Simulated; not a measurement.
An input (r2SCAN, spin-orbit coupling left out):

Input:
```yaml
crystal:
  lattice:
    - [0, 2.7361817392, 2.8045862827]
    - [2.7361817392, 0, 2.8045862827]
    - [2.7361817392, 2.7361817392, 0]
  atoms:
    - { symbol: Mg, position: [0, 0, 0] }
    - { symbol: Se, position: [0.5, 0.5, 0.5] }
basis: { ecutwfc: 500, ecutrho_ratio: 4, xc_grid: 4, fft_grid_basis: typed }
kpoints: { mp_grid: { grid: [10, 10, 10] } }
hamiltonian:
  xc: r2scan
  dispersion: none
  pseudopotentials: { kind: paw }
scf: { occupations: { method: fermi_dirac, width: 0.05 }, convergence: { dr2_threshold: 0.0000000002 } }
relax: { f_tol: 0.005, max_steps: 50 }
output: { forces: true, stress: true }
checkpoint: { write: state.ck, write_every: 1000 }
```

Q: Which symmetry and how many k-points will the program report, and about how many plane waves at Γ?

A: Space group I4/mmm (ITA 139) with 16 operations, k-points 102 of 1000, and 1063 plane waves at Γ.

Q: And the final pressure?

A: -1.49 GPa (compression positive).

The cells carry an imposed strain or load. No phonon test of stability was made. The cell was made from MgSe in the rock salt structure (space group Fm-3m, No. 225) by this change: uniaxial strain ε_zz = +2.50 %.
